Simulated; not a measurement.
The parent structure is BaTiO₃ (space group R3m, No. 160; a = 5.680 Å, c = 6.995 Å (hexagonal axes)). Axes: x lies along a and z along c of the hexagonal cell.

Structures relaxed with r2SCAN (plane waves to 500 eV, PAW, spin-orbit coupling left out), earlier PAW set.

Base:

Simulated powder pattern, Mo Kα, λ = 0.71073 Å (kinematic, ideal powder, no thermal factors, no anomalous dispersion; the 8 strongest lines at most, above 2 %, up to 2θ = 40°):

```
2θ (°)  I/Imax (%)    hkl
------  ----------  -----
10.13           36  (101)
14.32          100  (012)
14.38           99  (110)
17.62           39  (021)
20.35           73  (202)
25.00           43  (122)
28.88           23  (024)
28.98           24  (220)
```

The change: compressive biaxial strain of 0.66 % in the plane normal to [001], as in epitaxy on a mismatched substrate; the out-of-plane cell vector and the atoms relax.

Where do the lines fall after the change?


Simulated powder pattern, Mo Kα, λ = 0.71073 Å (kinematic, ideal powder, no thermal factors, no anomalous dispersion; the 8 strongest lines at most, above 2 %, up to 2θ = 40°):

| 2θ (°) | I/Imax (%) | hkl |
|---|---|---|
| 10.17 | 36 | (101) |
| 14.34 | 100 | (012) |
| 14.47 | 97 | (110) |
| 17.72 | 39 | (021) |
| 20.43 | 73 | (202) |
| 25.12 | 43 | (122) |
| 28.91 | 23 | (024) |
| 29.18 | 24 | (220) |

The indices refer to the base's conventional cell; one index is shown for lines that coincide.

Whether these cells are dynamically stable was not tested. All final runs are without spin polarisation. This is not the structure that BaTiO3 has at room temperature and ambient pressure.

The program is an electronic-structure code.
